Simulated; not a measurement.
How far PBE and r2SCAN part for Ge, Ge → Si

Consider Ge (space group P6_3/mmc, No. 194; a = 4.061 Å, c = 6.691 Å; a cell from a computed database, its experimental status unchecked).

(Cell as relaxed with PBE.)

Levels (PAW, earlier PAW set): PBE (420 eV, without spin-orbit coupling); r2SCAN (500 eV, no spin-orbit coupling).

Each level relaxes its own structure.

| base | PBE | r2SCAN |
|---|---|---|
| volume per atom | 23.89 Å³ | 22.80 Å³ |
| lattice parameter a | 4.061 Å | 3.995 Å |
| band gap | zero | 0.10 eV |

Perturbation: every Ge is replaced by Si, then cell and atoms are relaxed.

| quantity | PBE | r2SCAN |
|---|---|---|
| lattice parameter a | 3.851 Å | ? |
| valence-band top at Γ (three highest levels, from the VBM) | 0.00, 0.00, -0.33 eV | ? |
| band gap | 0.45 eV | ? |

**Question.** Given the PBE results, estimate those of r2SCAN.

**Answer.** 
- lattice parameter a, r2SCAN: 3.832 Å
- valence-band top at Γ (three highest levels, from the VBM), r2SCAN: 0.00, 0.00, -0.38 eV
- band gap, r2SCAN: 0.61 eV

PBE's lattice parameter a lies 0.019 Å above r2SCAN's (0.5 %); PBE's band gap lies 0.16 eV below r2SCAN's. Neither level is exact; r2SCAN is the comparison here, not a measurement.

Stability against distortions was not tested. For Si in this form, whether it has been made was not checked. This is not the structure that Si has at room temperature and ambient pressure. This is not the structure that Ge has at room temperature and ambient pressure. A zero or small gap of Ge can be the functional's error rather than a property of the material.
